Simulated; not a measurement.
Structures of equal composition on the (111) surface of germanium: B on one of 1 atoms of the third shell, Cl on every dangling bond; B on one of 1 atoms under the surface, Cl on every dangling bond. The slabs share one bottom face, and each structure is named by its start. These are constructed structures in small cells; real faces may alloy, dewet or reconstruct in larger ones, and not all known structures of the face are among them. Slabs of about 15 Å with all that they carry, Fermi-Dirac smearing of 0.025 eV. Bottom of the slabs: built like the top, H on every dangling bond, free. Relaxed from the named starts with such symmetry as they have, on meshes of like density; energies extrapolated to zero smearing; no spin-orbit coupling, no U. Spin-polarised runs, if any, are marked in brackets, and their order is one that fits the cell; the others ran without spin.

These are PBE (plane waves to 420 eV, PAW) values and carry that method's errors.

Q: Rank these by energy per 1x1 cell (lowest first), as PBE gives it.

A: B on one of 1 atoms of the third shell, Cl on every dangling bond (0.000 eV [spin start, no net moment], no gap over 0.04 eV on the mesh), B on one of 1 atoms under the surface, Cl on every dangling bond (0.027 eV [spin start, no net moment], no gap over 0.04 eV on the mesh)
